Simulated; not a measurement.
Start from FeSi (space group P2_13, No. 198; a = 4.4480 Å; non-magnetic). Axes: x, y, z lie along the cube axes.

Level of theory: PBE, PAW, cutoff 420 eV, no SOC.

A first run, uniaxial strain ε_yy = −1.36 %, gives secant values C11 ≈ 400 GPa and C12 ≈ 140 GPa from its stress. A second run applies isotropic strain −2.48 %.

### Question
What does linear elasticity predict for the bulk modulus −ΔP/(ΔV/V₀) in the second run, and what does the run give?

### Answer
Linear elasticity: (C11 + 2 C12)/3 = 230 GPa. The run gives 270 GPa; any difference comes from nonlinear terms at these strains and numerical noise.

Stability against distortions was not tested. Seeded moments were not kept for the base. All final runs are without spin polarisation.
